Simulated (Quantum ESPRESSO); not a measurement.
Output of a Quantum ESPRESSO run (abridged):

```
     Message from routine setup:
     using ibrav=0 with symmetry is DISCOURAGED, use correct ibrav instead
     G-vector sticks info
     --------------------
     sticks:   dense  smooth     PW     G-vecs:    dense   smooth      PW
     Sum        4439    3545    993               188389   134727   19877

     bravais-lattice index     =            0
     lattice parameter (alat)  =      17.1795  a.u.
     unit-cell volume          =    3944.1295 (a.u.)^3
     number of atoms/cell      =           29
     number of atomic types    =            3
     number of electrons       =       208.00
     number of Kohn-Sham states=          125
     kinetic-energy cutoff     =      40.0000  Ry
     charge density cutoff     =     200.0000  Ry
     scf convergence threshold =      1.0E-10
     mixing beta               =       0.7000
     number of iterations used =            8  plain     mixing
     Exchange-correlation= SLA  PZ   NOGX NOGC
                           (   1   1   0   0   0   0   0)

     crystal axes: (cart. coord. in units of alat)
               a(1) = (   0.579427  -0.815024   0.000000 )
               a(2) = (   0.579427   0.815024   0.000000 )
               a(3) = (  -0.571879   0.000000   0.823605 )

     reciprocal axes: (cart. coord. in units 2 pi/alat)
               b(1) = (  0.862922 -0.613479  0.599179 )
               b(2) = (  0.862922  0.613479  0.599179 )
               b(3) = ( -0.000000  0.000000  1.214174 )

     ./mg_lda_v1.4.uspp.F.UPF
     Pseudo is Ultrasoft, Zval = 10.0
     Using radial grid of  821 points,  7 beta functions with:
     Q(r) pseudized with  8 coefficients,  rinner =    1.200   1.200   1.200
                                                       1.200   1.200

     ./al_lda_v1.uspp.F.UPF
     Pseudo is Ultrasoft + core correction, Zval =  3.0
     Using radial grid of  893 points,  3 beta functions with:
   [... lines left out ...]
        29        Cd     tau(  29) = (   0.0444547   0.0000000   0.5799084  )

     number of k points=    10  Gaussian smearing, width (Ry)=  0.0073
                       cart. coord. in units 2pi/alat
        k(    1) = (   0.0000000   0.0000000   0.0000000), wk =   0.0740741
        k(    2) = (   0.0000000   0.0000000   0.4047248), wk =   0.1481481
        k(    3) = (   0.2876406   0.2044929   0.1997264), wk =   0.2962963
        k(    4) = (   0.2876406   0.2044929   0.6044512), wk =   0.2962963
        k(    5) = (   0.2876406   0.2044929  -0.2049984), wk =   0.2962963
        k(    6) = (   0.5752812   0.0000000   0.3994528), wk =   0.1481481
        k(    7) = (   0.5752812   0.0000000   0.8041776), wk =   0.1481481
        k(    8) = (   0.5752812   0.0000000  -0.0052721), wk =   0.1481481
        k(    9) = (  -0.0000000  -0.4089858  -0.0000000), wk =   0.1481481
        k(   10) = (  -0.0000000  -0.4089858   0.4047248), wk =   0.2962963

     Dense  grid:   188389 G-vectors     FFT dimensions: (  80,  80,  80)

     Smooth grid:   134727 G-vectors     FFT dimensions: (  72,  72,  72)

     Initial potential from superposition of free atoms

     starting charge     202.6704, renormalised to     208.0000

     negative rho (up, down):  2.016E-02 0.000E+00
     Self-consistent Calculation

     iteration #  1     ecut=    40.00 Ry     beta= 0.70
     Davidson diagonalization with overlap
     ethr =  1.00E-02,  avg # of iterations =  5.6

     negative rho (up, down):  1.951E-02 0.000E+00

     total energy              =   -2194.07798331 Ry
     estimated scf accuracy    <       3.26631387 Ry

     iteration #  2     ecut=    40.00 Ry     beta= 0.70
     Davidson diagonalization with overlap
     ethr =  1.57E-03,  avg # of iterations =  3.0

     negative rho (up, down):  1.996E-02 0.000E+00

     total energy              =   -2194.39618361 Ry
     estimated scf accuracy    <       2.94860533 Ry

     iteration #  3     ecut=    40.00 Ry     beta= 0.70
     Davidson diagonalization with overlap
     ethr =  1.42E-03,  avg # of iterations =  2.6

     negative rho (up, down):  2.018E-02 0.000E+00

     total energy              =   -2195.00491071 Ry
     estimated scf accuracy    <       1.92073270 Ry

   [... 12 blocks of this kind left out ...]

     iteration # 16     ecut=    40.00 Ry     beta= 0.70
     Davidson diagonalization with overlap
     ethr =  4.02E-13,  avg # of iterations =  3.5

     negative rho (up, down):  2.034E-02 0.000E+00

     total energy              =   -2195.30188023 Ry
     estimated scf accuracy    <          3.0E-10 Ry

     iteration # 17     ecut=    40.00 Ry     beta= 0.70
     Davidson diagonalization with overlap
     ethr =  1.42E-13,  avg # of iterations =  2.0

     negative rho (up, down):  2.034E-02 0.000E+00
     End of self-consistent calculation

          k = 0.0000 0.0000 0.0000 ( 16851 PWs)   bands (ev):

   -69.2060 -69.1633 -69.1445 -69.1445 -69.0824 -69.0746 -69.0746 -69.0668
   -69.0663 -69.0662 -69.0656 -69.0237 -69.0237 -68.9998 -68.9998 -68.9968
   -36.6435 -36.6390 -36.6362 -36.6017 -36.5984 -36.5946 -36.5814 -36.5812
   -36.5799 -36.5798 -36.5769 -36.5767 -36.5170 -36.5165 -36.5161 -36.5159
   -36.5155 -36.5117 -36.5117 -36.5101 -36.5081 -36.5075 -36.5066 -36.5051
   -36.5031 -36.5028 -36.5026 -36.5010 -36.4996 -36.4988 -36.4986 -36.4954
   -36.4953 -36.4633 -36.4627 -36.4605 -36.4602 -36.4573 -36.4573 -36.4418
   -36.4407 -36.4370 -36.4367 -36.4322 -36.4320 -36.4312 -36.4295 -36.4293
    -2.6618  -2.6354  -2.6211  -2.5888  -2.5650  -2.5443  -0.8581  -0.8507
    -0.8474   0.1107   0.1927   0.3377   0.5106   0.5218   0.6017   0.7476
     0.7915   0.8169   2.7272   2.8535   2.8563   2.9314   2.9395   3.2206
     4.6616   4.7347   4.7396   4.9990   5.1262   5.1465   5.1625   5.2031
     5.2499   5.4106   5.4261   5.4358   5.4715   5.5249   5.6486   5.7371
     5.7611   5.7618   6.0468   6.0506   6.1529   6.7763   6.8684   6.8839
     7.5746   7.6294   7.8429   7.9954   8.0420   8.0893   8.1006   8.2053
     8.7005   8.7918   8.8207   9.4846   9.8411

          k = 0.0000 0.0000 0.4047 ( 16830 PWs)   bands (ev):

   -69.2060 -69.1633 -69.1445 -69.1445 -69.0824 -69.0746 -69.0746 -69.0668
   -69.0663 -69.0662 -69.0656 -69.0237 -69.0237 -68.9998 -68.9998 -68.9968
   -36.6435 -36.6390 -36.6362 -36.6017 -36.5984 -36.5946 -36.5814 -36.5812
   -36.5799 -36.5798 -36.5769 -36.5767 -36.5176 -36.5165 -36.5162 -36.5160
   -36.5155 -36.5121 -36.5116 -36.5100 -36.5081 -36.5075 -36.5064 -36.5049
   -36.5031 -36.5028 -36.5024 -36.5010 -36.4996 -36.4987 -36.4985 -36.4954
   -36.4953 -36.4634 -36.4627 -36.4605 -36.4602 -36.4573 -36.4573 -36.4418
   -36.4407 -36.4370 -36.4367 -36.4322 -36.4320 -36.4312 -36.4295 -36.4293
    -2.6588  -2.6211  -2.6154  -2.5898  -2.5557  -2.3135  -1.4935  -1.0468
    -0.9329  -0.3891   0.0205   0.4060   0.5960   0.8718   1.1712   1.4446
   [... lines left out ...]
     the Fermi energy is     6.2319 ev
!    total energy              =   -2195.30188023 Ry
   [... lines left out ...]

     negative rho (up, down):  2.034E-02 0.000E+00

     Forces acting on atoms (cartesian axes, Ry/au):

     atom    1 type  1   force =     0.00225600    0.00000000   -0.00153870
     atom    2 type  1   force =    -0.00042151    0.00000000   -0.00021320
     atom    3 type  1   force =     0.00053628    0.00000000    0.00037285
     atom    4 type  1   force =    -0.00117229    0.00000000    0.00221135
     atom    5 type  1   force =     0.00098311    0.00117347   -0.00119219
     atom    6 type  1   force =     0.00098311   -0.00117347   -0.00119219
   [... 18 lines left out ...]
     atom   25 type  2   force =     0.00088443    0.00117443    0.00014946
     atom   26 type  2   force =     0.00088443   -0.00117443    0.00014946
     atom   27 type  2   force =     0.00116873    0.00190974    0.00020347
     atom   28 type  2   force =     0.00116873   -0.00190974    0.00020347
     atom   29 type  3   force =    -0.00205912    0.00000000   -0.00217421

     Total force =     0.010426     Total SCF correction =     0.000017

     negative rho (up, down):  2.034E-02 0.000E+00
          total   stress  (Ry/bohr**3)                   (kbar)     P=      -28.87
  -0.00019547   0.00000000  -0.00000380          -28.76        0.00       -0.56
  -0.00000000  -0.00019111   0.00000000           -0.00      -28.11        0.00
  -0.00000380  -0.00000000  -0.00020219           -0.56       -0.00      -29.74

   JOB DONE.
```

Q: What input produced this log?

A: Other spellings and defaults could give the same log, and not every line can be read from it. The input that was run (DFT, LDA (PZ), plane waves, GBRV 1.5 ultrasoft (LDA) pseudopotentials):

```fortran
&CONTROL
  calculation = 'scf'
  outdir = './out'
  pseudo_dir = './'
  tprnfor = .true.
  tstress = .true.
/
&SYSTEM
  ibrav = 0
  nat = 29
  ntyp = 3
  ecutwfc = 40
  ecutrho = 200
  occupations = 'smearing'
  smearing = 'gauss'
  degauss = 0.0073499
/
&ELECTRONS
  conv_thr = 1.0d-10
  mixing_beta = 0.7
/
ATOMIC_SPECIES
Mg    24.3050  mg_lda_v1.4.uspp.F.UPF
Al    26.9815  al_lda_v1.uspp.F.UPF
Cd   112.4140  cd_lda_v1.uspp.F.UPF
CELL_PARAMETERS {angstrom}
   5.267575000    -7.409395000     0.000000000
   5.267575000     7.409395000     0.000000000
  -5.198958000     0.000000000     7.487401000
ATOMIC_POSITIONS {angstrom}
Mg    8.746378351    0.000000000    2.562637866
Mg    5.733181977    0.000000000    2.173367888
Mg    5.322895435    0.000000000    7.473474434
Mg    3.436867006    0.000000000    4.953065510
Mg    4.844705058   -2.072111406    0.001197984
Mg    4.844705058    2.072111406    0.001197984
Mg    3.799562747   -2.325512715    2.995559392
Mg    3.799562747    2.325512715    2.995559392
Mg    3.792792009    5.066099737    4.498430521
Mg    3.792792009   -5.066099737    4.498430521
Mg    1.901501015    4.827369030    7.456328286
Mg    1.901501015   -4.827369030    7.456328286
Mg    1.558440818   -2.906409283    5.124526992
Mg    1.558440818    2.906409283    5.124526992
Mg    1.527499568    4.438820357    2.374778975
Mg    1.527499568   -4.438820357    2.374778975
Al    2.933151567    0.000000000    1.345860330
Al   -2.342675385    0.000000000    6.135850246
Al    7.649000273   -1.357252976    0.041030957
Al    7.649000273    1.357252976    0.041030957
Al    0.995857408    6.028876524    4.744466518
Al    0.995857408   -6.028876524    4.744466518
Al    0.996899804   -1.385556865    2.708492438
Al    0.996899804    1.385556865    2.708492438
Al    4.338290138    4.675772809    1.393255578
Al    4.338290138   -4.675772809    1.393255578
Al   -0.900598616    4.668807977    6.115634263
Al   -0.900598616   -4.668807977    6.115634263
Cd    0.404138607    0.000000000    5.271953918
K_POINTS {automatic}
3 3 3  0 0 0
```

The starting cell comes from a database of computed structures (which also holds hypothetical and non-ambient phases and stackings), without a prior relaxation at this level.
